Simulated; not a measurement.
## Response to strain in BeTe

Consider BeTe in the zinc blende structure (space group F-43m, No. 216; a = 5.5542 Å). Axes: x, y, z lie along the cube axes.

Strains are applied to the cell and any free atomic positions relax.

Calculations: LDA (PAW, no spin-orbit coupling).

Notes on the quantities. pressure: mean of the normal stresses, compression positive; energy relative to the base: free energy F.

| variant | pressure | gap character | energy relative to the base | electron mass | volume per atom |
|---|---|---|---|---|---|
| base | 0.1 kbar | indirect, Γ → X | 0 meV/atom | 1.3 mₑ along k, 0.24 mₑ across (at X) | 21.42 Å³ |
| uniaxial strain ε_zz = −3.00 % | 20.6 kbar | indirect, Γ → M | +6.5 meV/atom | 1.2 mₑ along k, 0.25 mₑ across (at M) | 20.78 Å³ |
| uniaxial strain ε_zz = −2.50 % | 17.0 kbar | indirect, Γ → M | +4.5 meV/atom | 1.3 mₑ along k, 0.25 mₑ across (at M) | 20.88 Å³ |
| uniaxial strain ε_zz = −1.50 % | 10.0 kbar | indirect, Γ → M | +1.6 meV/atom | 1.2 mₑ along k, 0.25 mₑ across (at M) | 21.10 Å³ |
| uniaxial strain ε_zz = −1.00 % | 6.6 kbar | indirect, Γ → M | +0.7 meV/atom | 1.3 mₑ along k, 0.25 mₑ across (at M) | 21.20 Å³ |
| uniaxial strain ε_zz = +0.50 % | -3.1 kbar | indirect, Γ → X | +0.2 meV/atom | 1.3 mₑ along k, 0.25 mₑ across (at X) | 21.53 Å³ |
| uniaxial strain ε_zz = +1.50 % | -9.2 kbar | indirect, Γ → X | +1.6 meV/atom | 1.4 mₑ along k, 0.25 mₑ across (at X) | 21.74 Å³ |
| uniaxial strain ε_zz = +2.00 % | -12.1 kbar | indirect, Γ → X | +2.8 meV/atom | 1.4 mₑ along k, 0.25 mₑ across (at X) | 21.85 Å³ |
| uniaxial strain ε_zz = +2.50 % | -15.0 kbar | indirect, Γ → X | +4.3 meV/atom | 1.4 mₑ along k, 0.25 mₑ across (at X) | 21.95 Å³ |
| uniaxial strain ε_zz = +3.00 % | -17.7 kbar | indirect, Γ → X | +6.2 meV/atom | 1.4 mₑ along k, 0.25 mₑ across (at X) | 22.06 Å³ |

With Te present, leaving out spin-orbit coupling can change the band edges. Effective masses come from finite differences of ±0.01 Å⁻¹. Along k means along the line from Γ to the band edge. No phonon test of stability was made. k-point labels follow each cell's own Brillouin zone: M and X of the strained cells both stem from the cubic X, M along z and X along x or y.
